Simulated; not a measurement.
Consider a 32-atom cell of (Si,Ge) started in the diamond structure, site fractions Si 0.500, Ge 0.500, short-range order 0.00 in the first shell of the mixed sites (0 is random, a negative value favours unlike neighbours), space group P1 at the end. Its start:

```yaml
crystal:
  lattice:
    - [-5.61514, 5.61715, 5.61723]
    - [5.61458, -5.61275, 5.61227]
    - [5.61500, 5.61262, -5.61283]
  atoms:
    - { symbol: Si, position: [0.00176, 0.24709, 0.75280] }
    - { symbol: Si, position: [0.99610, 0.50337, 0.49793] }
    - { symbol: Si, position: [0.99520, 0.74202, 0.24057] }
    - { symbol: Ge, position: [0.24439, 0.99492, 0.75064] }
    - { symbol: Si, position: [0.00178, 0.99710, 0.99856] }
    - { symbol: Ge, position: [0.24724, 0.24970, 0.49348] }
    - { symbol: Ge, position: [0.24406, 0.49478, 0.24525] }
    - { symbol: Ge, position: [0.49592, 0.75220, 0.75125] }
    - { symbol: Ge, position: [0.24764, 0.74884, 0.99909] }
    - { symbol: Ge, position: [0.50226, 0.00202, 0.49655] }
    - { symbol: Ge, position: [0.50197, 0.25168, 0.25688] }
    - { symbol: Si, position: [0.76080, 0.50807, 0.75221] }
    - { symbol: Ge, position: [0.49622, 0.50145, 0.00211] }
    - { symbol: Si, position: [0.75952, 0.75164, 0.50729] }
    - { symbol: Si, position: [0.74848, 0.00155, 0.25176] }
    - { symbol: Si, position: [0.75915, 0.25677, 0.00663] }
    - { symbol: Si, position: [0.24209, 0.49528, 0.99491] }
    - { symbol: Si, position: [0.24036, 0.74206, 0.74476] }
    - { symbol: Ge, position: [0.24265, 0.99257, 0.49333] }
    - { symbol: Ge, position: [0.50471, 0.24889, 0.00109] }
    - { symbol: Si, position: [0.24416, 0.24284, 0.23971] }
    - { symbol: Ge, position: [0.50675, 0.50024, 0.75005] }
    - { symbol: Ge, position: [0.50482, 0.74759, 0.49755] }
    - { symbol: Ge, position: [0.75595, 0.00512, 0.00581] }
    - { symbol: Si, position: [0.50122, 0.99828, 0.24487] }
    - { symbol: Ge, position: [0.75616, 0.25630, 0.75535] }
    - { symbol: Si, position: [0.75710, 0.50667, 0.50654] }
    - { symbol: Si, position: [0.99845, 0.75126, 0.99996] }
    - { symbol: Ge, position: [0.75596, 0.75593, 0.25627] }
    - { symbol: Si, position: [0.99573, 0.99991, 0.75345] }
    - { symbol: Ge, position: [0.99461, 0.25166, 0.50135] }
    - { symbol: Si, position: [0.99680, 0.50221, 0.25201] }
```

The mixing enthalpy is taken against the end members in the diamond type, relaxed in the same cell and mesh.

Calculation: PBE (plane waves to 420 eV, PAW). No spin–orbit coupling; PBE gaps are too small against experiment. Its k-point mesh 3×3×3, Fermi–Dirac width 0.01 eV.

| end member | weight | volume per atom (Å³) | PBE gap (eV) |
|---|---|---|---|
| Si | 0.500 | 20.46 | 0.61 |
| Ge | 0.500 | 23.89 | 0.00 |

Q: Predict the alloy's volume, bond lengths, mixing enthalpy and gap.

A: 
| Item | Result |
|---|---|
| volume per atom | 21.98 Å³ |
| Ge–Si bonds | 2.427 Å on average, from 2.411 to 2.445 (32) |
| Si–Si bonds | 2.378 Å on average, from 2.364 to 2.396 (16) |
| Ge–Ge bonds | 2.473 Å on average, from 2.462 to 2.487 (16) |
| mixing enthalpy per site of the mixed sublattice | 16 meV |
| departure of the mean lattice parameter from Vegard's line | -0.2 % |
| PBE gap over the mesh and listed points off it | 0.56 eV |
